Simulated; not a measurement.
## PBE against r2SCAN: PbTiO3, holes 5.0×10^21 cm⁻³

The parent structure is PbTiO3 in the cubic perovskite structure (space group Pm-3m, No. 221; a = 3.966 Å).

(Cell as relaxed with PBE.)

Levels (PAW): PBE (420 eV, without spin-orbit coupling); r2SCAN (500 eV, no SOC).

Each level relaxes its own structure.

| base | PBE | r2SCAN |
|---|---|---|
| volume per atom | 12.48 Å³ | 12.19 Å³ |
| lattice parameter a | 3.966 Å | 3.935 Å |
| band gap | 1.66 eV | 1.92 eV |

Perturbation: holes 5.0×10^21 cm⁻³, on a uniform background at fixed cell.

| quantity | PBE | r2SCAN |
|---|---|---|
| Fermi level relative to the doped band's edge (positive inside the band; to 0.05 eV) | +0.40 eV | ___ |
| gap between the host's bands | 1.72 eV | ___ |
| shift of the gap caused by the change | +0.06 eV | ___ |
| gap character | indirect, X → Γ | ___ |

Problem. What does r2SCAN give?

Solution. 
- Fermi level relative to the doped band's edge (positive inside the band; to 0.05 eV), r2SCAN: +0.55 eV
- gap between the host's bands, r2SCAN: 1.98 eV
- shift of the gap caused by the change, r2SCAN: +0.06 eV
- gap character, r2SCAN: indirect, X → Γ

PBE's Fermi level from band edge lies 0.15 eV below r2SCAN's; PBE's gap between the host's bands lies 0.26 eV below r2SCAN's; the two agree on the shift of the gap caused by the change and gap character. Neither level is exact; r2SCAN is the comparison here, not a measurement.

Charged cell with a jellium background: band edges are those of the host's band count, energies are not comparable with the neutral cell, and many-body gap narrowing is missing. Spin-orbit coupling, missing from the scalar runs, can matter with Pb. Whether these cells are dynamically stable was not tested. All final runs are without spin polarisation. Many cubic perovskites are stable only at high temperature; tilts and polar distortions were not tested. This is not the structure that PbTiO3 has at room temperature and ambient pressure.
